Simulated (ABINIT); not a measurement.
**ABINIT run on Sn (I4/mmm, 1 atom in the cell): self-consistent single point**

Method: LDA (PW92), norm-conserving pseudopotentials (PseudoDojo nc-sr-04 LDA standard) (plane waves; ABINIT).

This input was run:

```
# Sn, PseudoDojo nc-sr-04 LDA standard
pp_dirpath "./"
pseudos "Sn.upf"
acell 6.2468195451 6.2468195451 6.2468195451
rprim
        -0.6120088270    0.6120088270    0.5008896000
         0.6120088270   -0.6120088270    0.5008896000
         0.6120088270    0.6120088270   -0.5008896000
natom 1
ntypat 1
znucl 50
typat 1
xred    0.0000000000    0.0000000000    0.0000000000
ecut 72 Ry
ixc 7
occopt 7
tsmear 0.00367493
nband 12
kptopt 1
ngkpt 6 6 6
nshiftk 1
shiftk 0 0 0
nstep 50
tolvrs 1.0e-12
prtwf 0
prtden 0
enunit 2
```

Output (repeated stretches shortened):

```
 Symmetries : space group I4/m m m (#139); Bravais tI (body-center tetrag.)

 -outvars: echo values of preprocessed input variables --------
            acell      6.2468195451E+00  6.2468195451E+00  6.2468195451E+00 Bohr
             ecut      3.60000000E+01 Hartree
           enunit           2
              ixc           7
         kptrlatt        6    0    0      0    6    0      0    0    6
          kptrlen      3.74809173E+01
            natom           1
            nband          12
            ngfft          36      36      36
             nkpt          30
            nstep          50
             nsym          16
           ntypat           1
           occopt           7
            rprim     -6.1200882700E-01  6.1200882700E-01  5.0088960000E-01
                       6.1200882700E-01 -6.1200882700E-01  5.0088960000E-01
                       6.1200882700E-01  6.1200882700E-01 -5.0088960000E-01
          spgroup         139
           tolvrs      1.00000000E-12
           tsmear      3.67493000E-03 Hartree
            typat      1
            znucl       50.00000

== DATASET  1 ==================================================================

 Exchange-correlation functional for the present dataset will be:
  LDA: Perdew-Wang 92 LSD fit to Ceperley-Alder data - ixc=7
 Citation for XC functional:
  J.P.Perdew and Y.Wang, PRB 45, 13244 (1992)

 Real(R)+Recip(G) space primitive vectors, cartesian coordinates (Bohr,Bohr^-1):
 R(1)= -3.8231087  3.8231087  3.1289669  G(1)=  0.0000000  0.1307836  0.1597972
 R(2)=  3.8231087 -3.8231087  3.1289669  G(2)=  0.1307836  0.0000000  0.1597972
 R(3)=  3.8231087  3.8231087 -3.1289669  G(3)=  0.1307836  0.1307836  0.0000000
 Unit cell volume ucvol=  1.8293393E+02 bohr^3
 Angles (23,13,12)=  1.04530207E+02  1.04530207E+02  1.19882254E+02 degrees

 getcut: wavevector=  0.0000  0.0000  0.0000  ngfft=  36  36  36
         ecut(hartree)=     36.000   => boxcut(ratio)=   2.13477

12 -1012 2 -1 1608                            pspcod,pspxc,lmax,lloc,mmax
     nproj     2     2     2

   4.54730860E+02                                ecore*ucvol(ha*bohr**3)

_setup2: Arith. and geom. avg. npw (full set) are    1886.551    1886.530

--- !BeginCycle
solver: {iscf: 7, nstep: 50, nline: 4, wfoptalg: 0, }
tolerances: {tolvrs: 1.00E-12, }
...

     iter   Etot(hartree)      deltaE(h)  residm     vres2
 ETOT  1  -78.540429624215    -7.854E+01 1.661E-01 8.299E-01
 ETOT  2  -78.575231694583    -3.480E-02 3.209E-03 1.095E+00
 ETOT  3  -78.575358052167    -1.264E-04 5.470E-04 4.309E-01
 ETOT  4  -78.575432733069    -7.468E-05 4.196E-04 4.184E-03
 ETOT  5  -78.575433681845    -9.488E-07 2.513E-04 4.151E-06
 ETOT  6  -78.575433682533    -6.879E-10 1.548E-04 2.216E-07
 ETOT  7  -78.575433682561    -2.753E-11 1.004E-04 4.841E-08
 ETOT  8  -78.575433682569    -8.214E-12 5.960E-05 2.841E-11
 ETOT  9  -78.575433682568     7.532E-13 4.092E-05 1.033E-11
 ETOT 10  -78.575433682569    -9.379E-13 3.867E-05 1.802E-16

 At SCF step   10       vres2   =  1.80E-16 < tolvrs=  1.00E-12 =>converged.

 Cartesian components of stress tensor (hartree/bohr^3)
  sigma(1 1)=  5.45857446E-05  sigma(3 2)=  0.00000000E+00
  sigma(2 2)=  5.45857446E-05  sigma(3 1)=  0.00000000E+00
  sigma(3 3)=  1.17617948E-04  sigma(2 1)=  0.00000000E+00

 ----iterations are completed or convergence reached----

 reduced coordinates (array xred) for    1 atoms
       0.000000000000      0.000000000000      0.000000000000
 cartesian forces (eV/Angstrom) at end:
    1     -0.00000000000000    -0.00000000000000    -0.00000000000000
 frms,max,avg= 0.0000000E+00 0.0000000E+00   0.000E+00  0.000E+00  0.000E+00 e/A
 length scales=  6.246819545100  6.246819545100  6.246819545100 bohr
              =  3.305674529441  3.305674529441  3.305674529441 angstroms
 Fermi (or HOMO) energy (hartree) =   0.23517   Average Vxc (hartree)=  -0.39953
 Eigenvalues (hartree) for nkpt=  30  k points:
 kpt#   1, nband= 12, wtk=  0.00463, kpt=  0.0000  0.0000  0.0000 (reduced coord)
  -0.56742   -0.56467   -0.56467   -0.56465   -0.56007   -0.18895    0.46840    0.46840
   0.55974    0.60226    0.64350    0.69820
      occupation numbers for kpt#   1
   2.00000    2.00000    2.00000    2.00000    2.00000    2.00000    0.00000    0.00000
   0.00000    0.00000    0.00000    0.00000
 prteigrs : prtvol=0 or 1, do not print more k-points.

 Fermi (or HOMO) energy (eV) =   6.39936   Average Vxc (eV)= -10.87163
 Eigenvalues (   eV  ) for nkpt=  30  k points:
 kpt#   1, nband= 12, wtk=  0.00463, kpt=  0.0000  0.0000  0.0000 (reduced coord)
 -15.44021  -15.36537  -15.36537  -15.36501  -15.24029   -5.14153   12.74591   12.74591
  15.23141   16.38829   17.51051   18.99909
 prteigrs : prtvol=0 or 1, do not print more k-points.

--- !EnergyTerms
comment             : Components of total free energy in Hartree
kinetic             :  4.67740480162724E+01
hartree             :  1.67120361567399E+01
xc                  : -2.16972714686090E+01
Ewald energy        : -4.97814290246520E+01
psp_core            :  2.48576557342170E+00
local_psp           : -5.08558272681713E+01
non_local_psp       : -2.22125363562260E+01
internal            : -7.85752143712243E+01
'-kT*entropy'       : -2.19311345006539E-04
total_energy        : -7.85754336825693E+01
total_energy_eV     : -2.13814628790237E+03
band_energy         : -5.42042204624330E+00
...

-Cartesian components of stress tensor (GPa)         [Pressure= -2.2241E+00 GPa]
- sigma(1 1)=  1.60596778E+00  sigma(3 2)=  0.00000000E+00
- sigma(2 2)=  1.60596778E+00  sigma(3 1)=  0.00000000E+00
- sigma(3 3)=  3.46043891E+00  sigma(2 1)=  0.00000000E+00

 Calculation completed.
```

The run converged in 10 iterations.

The starting cell comes from a database of computed structures (which also holds hypothetical and non-ambient phases and stackings), without a prior relaxation at this level. Its lattice was rescaled by up to half a per cent.
